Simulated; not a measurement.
Consider CuI in the zinc blende structure (space group F-43m, No. 216; a = 6.079 Å).

Structures relaxed with PBE (plane waves to 420 eV, PAW, without spin-orbit coupling).

Base:

Simulated powder pattern, Cu Kα1, λ = 1.54056 Å (kinematic, ideal powder, no thermal factors, no anomalous dispersion; the 8 strongest lines at most, above 2 %, up to 2θ = 90°):

```
2θ (°)  I/Imax (%)    hkl
------  ----------  -----
25.35          100  (111)
29.36          7.8  (200)
42.00           71  (220)
49.70           46  (311)
60.90           11  (400)
67.05           18  (331)
76.74           23  (422)
82.35           14  (511)
```

Now apply this change: a fraction x = 0.75 of the Cu sites is given to Ag, ordered in a cell of 8 atoms (starting symmetry Amm2) and fully relaxed.

Starting cell:

```xyz
8
Lattice="0.0000 -3.2497 -3.2497 -6.4994 3.2497 -3.2497 6.4994 3.2497 -3.2497" Properties=species:S:1:pos:R:3 pbc="T T T"
I     -1.6248     1.6248    -4.8745
I      1.6248     4.8745    -4.8745
I      1.6248     1.6248    -1.6248
I      4.8745     1.6248    -4.8745
Ag     0.0000     0.0000     0.0000
Ag    -3.2497     3.2497    -6.4994
Ag    -3.2497     0.0000    -3.2497
Cu     0.0000     3.2497    -3.2497
```

After the change:

Simulated powder pattern, Cu Kα1, λ = 1.54056 Å (kinematic, ideal powder, no thermal factors, no anomalous dispersion; the 8 strongest lines at most, above 2 %, up to 2θ = 90°):

| 2θ (°) | I/Imax (%) | hkl |
|---|---|---|
| 23.66 | 95 | (022) |
| 23.82 | 100 | (102) |
| 39.16 | 25 | (040) |
| 39.21 | 99 | (124) |
| 39.55 | 25 | (200) |
| 46.35 | 31 | (142) |
| 46.61 | 30 | (222) |
| 62.18 | 16 | (062) |

The indices refer to each structure's own conventional cell; one index is shown for lines that coincide. The space group is now Amm2 (No. 38).

Each cell is one ordered arrangement of few atoms, which overstates ordering effects compared with a random alloy. No phonon test of stability was made. The final runs are not spin-polarised.

The program is a quantum-chemistry and plane-wave code.
